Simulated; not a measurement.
Lattice constant a (Å) of solids drawn from the class of intermetallic compounds, at two levels: LDA (PAW), and PBEsol (PAW).

```
solid                                                         LDA  PBEsol
----------------------------------------------------------  -----  ------
CsCl-type HfRu                                              3.182   3.209
LiAl (Fd-3m, No. 227; structure not from a measured cell)   6.244       …
V₃Ir (Pm-3n, No. 223)                                       4.691       …
TiCr₂ (Fd-3m, No. 227; structure not from a measured cell)  6.713   6.779
A15 GaMo₃                                                   4.880       …
HfV₂ (Fd-3m, No. 227)                                       7.144   7.230
MgCu₂ (Fd-3m, No. 227)                                      6.839   6.935
CsCl-type CuPd                                              2.930   2.962
A15 V₃Sn                                                    4.853   4.901
CsCl-type TiRu                                              3.021       …
```

### Question
Some entries are withheld; supply them.

### Answer

- LiAl (Fd-3m, No. 227; structure not from a measured cell), PBEsol: 6.320
- V₃Ir (Pm-3n, No. 223), PBEsol: 4.729
- A15 GaMo₃, PBEsol: 4.912
- CsCl-type TiRu, PBEsol: 3.046

On these solids PBEsol differs from LDA by +0.99 % in the median; it is larger in 10 of 10.

Among the crystals with V to Ni, these were run without spin polarisation: V3Ir, TiCr2, HfV2, V3Sn.

Caveats: the relaxation could not lower the start's symmetry, so the cell can be a saddle point above a distorted one (LiAl, V3Ir, TiCr2, HfV2). The program's density-functional and Hartree–Fock values are scalar-relativistic unless marked +SOC, with PAW data made under PBE.
